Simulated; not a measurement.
The parent structure is YN in the rock salt structure (space group Fm-3m, No. 225; a = 4.8957 Å).

Level of theory: Kohn–Sham DFT with the r2SCAN functional, run with PAW and 500 eV plane waves, scalar-relativistic without spin-orbit coupling.

Before the change:

```
Property                         Result
-----------------------------  --------
Pressure                       0.0 kbar
Smallest direct gap             0.98 eV
Width of the top valence band   2.28 eV
```

It is then changed as follows: every lattice vector is shortened by 1.50 %, atoms relaxed at fixed cell.

How does this affect the pressure, smallest direct gap, width of the top valence band and mean deformation potential ΔEg/Δln V of the fundamental gap (indirect, Γ to X)?

The pressure goes from zero to 84.5 kbar; the smallest direct gap drops by 0.12 eV (0.98 eV → 0.86 eV); the width of the top valence band rises by 0.13 eV to 2.41 eV; the fundamental gap goes from 0.58 eV to 0.50 eV, so its mean deformation potential ΔEg/Δln V amounts to +1.8 eV.

The cells carry an imposed strain or load. No phonon test of stability was made.
